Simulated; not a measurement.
Worked sum: formation energy of AgF2 (Pbca) from the elements

Consider the formation energy of AgF2 (Pbca) from the elements. Reaction: Ag (fcc) + F2 (gas) → AgF2 (Pbca). The sign is products less reactants. The value is per atom of the solid.

AgF2 (Pbca), 12 atoms in the cell; spin state with PBE: moments up on 2 and down on 2 atoms, net moment 0.0 μB a cell. Conventional cell: a = 5.222 Å, b = 5.667 Å, c = 5.884 Å, α = β = γ = 90.00°.

The program with PAW potentials; structures come from PBE+D3(BJ) relaxations, nuclei static, no net charge. The program runs with its default PAW set. Other levels take these structures. The lattices are those relaxed with PBE+D3(BJ), so at other levels the solids can be strained, which adds to the spread. A dispersion term (D3(BJ), or D4 for r2SCAN) was computed beside these levels and is taken off wherever the name lacks it. The PAW files were made for PBE and serve at the other functionals too. Space groups of crystals are read within 0.01 Å. Spin states are those reached from the starting moments, not proven ground states.

Total energies of the cells in eV, at zero smearing width. They compare only within one column; the weights balance every element.

| cell | atoms | weight | r2SCAN | PBEsol |
|---|---|---|---|---|
| AgF2 (Pbca) | 12 | +1 | -36886.50900 | -36483.23488 |
| Ag (fcc) | 1 | −4 | -7603.94285 | -7522.24758 |
| F2 (gas) | 2 | −4 | -1613.70518 | -1595.28167 |

r2SCAN: (-36886.50900) − 4 × (-7603.94285) − 4 × (-1613.70518) = -15.917 eV; dividing by 12 atoms gives -1.33 eV/atom.

PBEsol: (-36483.23488) − 4 × (-7522.24758) − 4 × (-1595.28167) = -13.118 eV; dividing by 12 atoms gives -1.09 eV/atom.

What follows from the r2SCAN value: A formula unit of AgF2 has 3 atoms, so it forms with -1.3264 × 3 = -3.979 eV, or -383.9 kJ/mol at 96.485 kJ/mol per eV.
